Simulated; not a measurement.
Defect migration in Al2ZnSe4 (I-4): interstitial H, charge state +1. These are PBE, PAW (plane waves to 420 eV) values and carry that method's errors.

56-site cell at the relaxed PBE lattice, the Γ point alone, smearing 0.01 eV, spin-restricted, no finite-size correction. Energies are static. The charge state is imposed; whether it is stable for some Fermi level was not computed. Sites that were not tried may lie lower.

Barriers: single points on a 2×2×2 k-point mesh shifted by half a step at the bands' geometries.

A. H moves alone to another site; the atom moves 1.91 Å along (-0.25, 0.03, -0.11) of the unit cell; the moving atom starts with neighbours Se at 1.49 Å and ends with Se at 1.49 Å; saddle order not checked.
B. several atoms move together, H the farthest; the atom moves 2.76 Å along (0.32, -0.18, 0.17) of the unit cell; the moving atom starts with neighbours Se at 1.49 Å and ends with Se at 1.50 Å; saddle order not checked.
C. H moves alone to another site; the atom moves 2.00 Å along (-0.22, 0.28, 0.00) of the unit cell; the moving atom starts with neighbours Se at 1.49 Å and ends with Se at 1.49 Å; saddle order not checked, on a symmetry element.

A band can be held on a symmetry element, so unchecked saddle points there may be too high.

Task: Order them by forward barrier (lowest first) at the level PBE, PAW.

Result: A (0.27 eV), C (0.36 eV), B (0.67 eV)
